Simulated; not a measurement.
**Amorphous Hf16O32**

A CHGNet melt-quench gave the starting glass, which DFT then relaxed. O atoms were pushed apart under 1.9 Å during the dynamics, to hinder bonds among them. The hot cell started wider than the set density and was brought back towards it in steps. It is the lowest in DFT energy of 4 quenches. It is a model cell: composition and starting density were chosen by hand, and all elements were melted together. No dispersion term was used.

Methods: PBE, scalar-relativistic without spin-orbit coupling; r2SCAN, scalar-relativistic without spin-orbit coupling; HSE06, scalar-relativistic without spin-orbit coupling. Geometry, pressure, stress and energy are those of the PBE run. Its sampling: a 2×2×2 Γ-centred mesh; Fermi-Dirac width 0.02 eV; no spin polarisation. Other functionals are single points at the zone centre (r2SCAN at 500 eV; exact exchange cut at the cell's faces), free to take moments where seeds were set. At PBE the levels at the filled edge of the gap are localised (band-tail or defect states).

| Property | Value |
|---|---|
| Number of atoms in the cell | 48 |
| Density (held, not predicted) | 8.36 g/cm³ |
| Volume per atom | 94.1 bohr³ |
| Pressure on a 2×2×2 Γ-centred mesh | -2.10 GPa |
| Largest force and stress component on that mesh (the relaxation ran on one k-point at (1/4, 1/4, 1/4)) | 0.02 eV/Å and 4.1 GPa |
| Energy relative to HfO2 (P2_1/c) (lowest mix at this level among the phases computed, not always the ambient ones) | 191 meV/atom |
| Level gap on a 2×2×2 Γ-centred mesh (PBE) | 3.90 eV |
| Level gap at the zone centre (PBE) | 3.92 eV |
| Level gap at the zone centre (r2SCAN) | 4.36 eV |
| Level gap at the zone centre (HSE06) | 5.43 eV |

Bonds are counted up to Hf-Hf 3.34 Å, Hf-O 2.92 Å, O-O 1.58 Å. Two cations that share two anions don't count as bonded, nor two that share one unless they lie closer than Hf-Hf 3.25 Å.

```yaml
Mean coordination of Hf by anions: 6.31 (2 with 5, 8 with 6, 5 with 7, 1 with 8)
Mean coordination of O: 3.16 (2 with 2, 23 with 3, 7 with 4)
Mean Hf-O bond: 2.168 Å (spread 0.180 Å, 101 counted)
Bond angle at Hf: mean 101.8°, spread 29.0°
```

Its density started from a set value of 8.36 g/cm³. The simulated quench (nominally 240 K/ps over its main leg) is rapid and tends to freeze in more defects than a deposited or slowly cooled glass has. Values belong to this one cell and scatter from quench to quench. The volume was held where the preparation left it, at a PBE pressure of -2.1 GPa (tension). Stress components on the final sampling reach 4.1 GPa.
